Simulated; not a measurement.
The reference is Li₂Se in the anti-fluorite structure (space group Fm-3m, No. 225; a = 5.9448 Å). Axes: x, y, z lie along the cube axes.

Method: DFT with PBEsol, PAW potentials and a 420 eV plane-wave cutoff, no spin-orbit coupling.

Modification: every lattice vector is shortened by 1.50 %, atoms relaxed at fixed cell.

Problem. Predict the stress tensor and what it implies for the stiffness.

Solution. Stress of the strained cell less that of the base (GPa, compression positive):
```
   1.74    0.00    0.00
   0.00    1.74    0.00
   0.00    0.00    1.74
```

Then B = −ΔP/(ΔV/V₀) with ΔV/V₀ = -0.0443 gives secant stiffness values (nonlinear terms included at this strain): B ≈ 39 GPa.

As a check, the harmonic strain energy −½ V₀ Δσ:ε is 4.3 meV/atom; the computed energy rise is 4.1 meV/atom.

Whether these cells are dynamically stable was not tested.
